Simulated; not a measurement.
Band structure of Ga₂Pt (P1, 3 atoms in the cell).

```
CELL_PARAMETERS angstrom
      0.00000     2.96792     2.96792
      2.96792     0.00000     2.96792
      2.96792     2.96792     0.00000
ATOMIC_POSITIONS crystal
  Ga 0.74944 0.75120 0.74284
  Ga 0.22309 0.26757 0.25428
  Pt 0.02747 0.98123 0.00288
```

Method: LDA (PW92), PAW files made with PBE (plane waves).

Settings: kpoints.mp_grid.grid = 6 6 6; hamiltonian.xc = lda; hamiltonian.pseudopotentials = {kind: paw} (an earlier, softer set of the program's PAW files); scf.occupations.method = fermi_dirac; scf.occupations.width = 0.1 eV; kpoints.band_path.npoints = 8.

The starting cell comes from a database of computed structures (which also holds hypothetical and non-ambient phases and stackings), without a prior relaxation at this level. Its atoms were displaced at random from the sites of space group no. 225. Spin-orbit coupling is off. Spin polarisation is off.

Levels in eV from the Fermi level, bands 19 to 26:
| point | 19 | 20 | 21 | 22 | 23 | 24 | 25 | 26 |
|---|---|---|---|---|---|---|---|---|
| Γ | -3.27 | -3.26 | 0.01 | 4.71 | 4.79 | 5.10 | 5.24 | 5.35 |
| X | -3.47 | -3.06 | -2.83 | -1.72 | -1.66 | 1.82 | 4.21 | 10.19 |
| W | -3.48 | -3.00 | -2.87 | -2.63 | -0.87 | 4.67 | 5.03 | 7.17 |
| K | -3.64 | -3.45 | -2.91 | -2.00 | -0.55 | 2.71 | 6.12 | 7.56 |
| L | -3.34 | -3.18 | -3.12 | 1.14 | 1.61 | 2.91 | 3.91 | 5.25 |
| U | -3.65 | -3.46 | -2.92 | -1.98 | -0.56 | 2.73 | 6.13 | 7.65 |

Bands cross the Fermi level along this path, so the cell is metallic at this level.

Keys are those of the program.
